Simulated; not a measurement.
Take Pt in the fcc (Cu type) structure (space group Fm-3m, No. 225; a = 3.9721 Å; relaxed with 0.1 eV smearing) as the base. Axes: x, y, z lie along the cube axes.

Computed with PBE (plane waves to 420 eV, PAW, spin-orbit coupling left out).

Perturbation: biaxial strain −2.50 %, plane normal [111], relaxed out of plane (Cartesian); in-plane vectors clamped, the third vector and the atoms free.

Q: What happens to the energy relative to the base?

A: The energy goes up by 22 meV/atom.

Q: What does the calculation give for the ratio −ε⊥/ε∥ after the change?

A: The ratio −ε⊥/ε∥ comes out as 1.22.

No phonon test of stability was made. All final runs are without spin polarisation.

The program is a code for electronic structure.
